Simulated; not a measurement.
System: O vacancy in cubic BaSnO3 (charge state +2). The step: a nearby O atom hops onto the vacant site; the atom moves 2.55 Å along (0.00, -0.42, 0.45) of the unit cell; the moving atom starts with neighbours Sn at 2.05, Sn at 2.18 Å and ends with Sn at 2.06, Sn at 2.15 Å. DFT values are from the program (plane-wave PAW, 420 eV unless said) in a cell of 60 host sites, spin-restricted, static, with no finite-size correction. The charge state is imposed; whether it is stable for some Fermi level was not computed. Forms of the defect that were not tried may lie lower. For the PBE band: the saddle point's order was not checked, and it lies on a symmetry element of the cell, where a band can be held.

| Level | Forward barrier (eV) | Cost of the band or of the saddle's single point |
|---|---|---|
| CHGNet universal potential (has no charge state), its own band | 0.77 | - |
| PBE, one k-point at (0.250, 0.250, 0.250), band relaxed | 0.66 | roughly 40 core-minutes |
| PBE, a 2×2×2 k-point mesh shifted by half a step, same geometries | 0.66 | roughly 4 core-minutes |
| r2SCAN at 500 eV, one k-point at (0.250, 0.250, 0.250), same geometries | … | around 120 core-seconds (rough) |

Question: What belongs in the gaps?

Answer: 
- r2SCAN at 500 eV, one k-point at (0.250, 0.250, 0.250), same geometries, Forward barrier (eV): 0.72

The program is a quantum-chemistry and plane-wave code.
